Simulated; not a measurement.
## TiAl, response to strain

The reference is TiAl (space group P4/mmm, No. 123; relaxed with 0.1 eV smearing).

```xyz
2
Lattice="2.8127 0.0000 0.0000 0.0000 2.8127 0.0000 0.0000 0.0000 4.0616" Properties=species:S:1:pos:R:3 pbc="T T T"
Ti     0.0000     0.0000     0.0000
Al     1.4064     1.4064     2.0308
```

Strains are applied to the cell and any free atomic positions relax.

The values are results of DFT with r2SCAN, PAW potentials and a 500 eV plane-wave cutoff, scalar-relativistic without spin-orbit coupling, not measurements.

Candidates:
(a) isotropic strain −2.50 %
(b) isotropic strain −1.00 %
(c) isotropic strain −3.00 %
(d) isotropic strain −0.50 %
(e) isotropic strain −2.00 %

Notes on the quantities. energy relative to the base: free energy F.

Problem. Estimate the energy of each relative to the base, in meV/atom, and list them lowest first.

Solution. (d) isotropic strain −0.50 % (+1.4 meV/atom), (b) isotropic strain −1.00 % (+5.6 meV/atom), (e) isotropic strain −2.00 % (+23 meV/atom), (a) isotropic strain −2.50 % (+37 meV/atom), (c) isotropic strain −3.00 % (+53 meV/atom)

Whether these cells are dynamically stable was not tested. The final runs are not spin-polarised.
